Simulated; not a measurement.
A (111) superlattice of 4 double layers of MgSe and 5 of ZnSe (both in the zinc blende type), in-plane lattice that of Ge; the cell holds Mg4Se9Zn5 (MgSe held in this type, which need not be the stable form). The layers are 14.3 Å (MgSe) and 16.5 Å (ZnSe) thick, and the averaged potential energy of an electron has a slope of -1.5 MV/cm × e in MgSe.

The numbers are results of PBE (plane waves to 420 eV, PAW), not measurements. Scalar-relativistic, without spin–orbit coupling. Its k-point mesh 9×9×1, Fermi–Dirac width 0.01 eV.

Problem. What slope does periodicity ask of ZnSe, and what drop builds up across MgSe?

Solution. The potential must return over a period, so the slope in ZnSe is −(-1.5) × 14.3 / 16.5 = +1.3 MV/cm × e if the steps at the two interfaces cancel; the supercell shows +0.9. The drop across MgSe is 0.21 eV.
